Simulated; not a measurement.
Consider SiS₂ (space group Ibam, No. 72; a = 5.803 Å, b = 9.892 Å, c = 5.546 Å; made of chains). Axes: x, y, z lie along a, b, c of the conventional cell.

All numbers come from Kohn–Sham DFT with the r2SCAN functional, run with PAW and 500 eV plane waves, without spin-orbit coupling.

Base values:

The smallest direct gap comes out as 3.61 eV and the gap character is indirect, Σ₀–Γ (22 % along) → k = (3/8, 3/8, -3/8) in the run's primitive reciprocal basis.

The change: compressive biaxial strain of 0.89 % in the plane normal to [001], as in epitaxy on a mismatched substrate; the out-of-plane cell vector and the atoms relax.

Question: Predict the new smallest direct gap, ratio −ε⊥/ε∥ and gap character.

Answer: The smallest direct gap drops by 0.03 eV to 3.58 eV; the ratio −ε⊥/ε∥ amounts to 0.02; the gap character goes from indirect, Σ₀–Γ (22 % along) → k = (3/8, 3/8, -3/8) in the run's primitive reciprocal basis to indirect, Σ₀–Γ (22 % along) → k = (1/4, 0, 3/8) in the run's primitive reciprocal basis.

A biaxial case was relaxed in a doubled cell and then solved in the primitive one. Whether these cells are dynamically stable was not tested. No dispersion term is included, though the crystal is made of layers, chains or molecules, so its spacings can come out too wide.
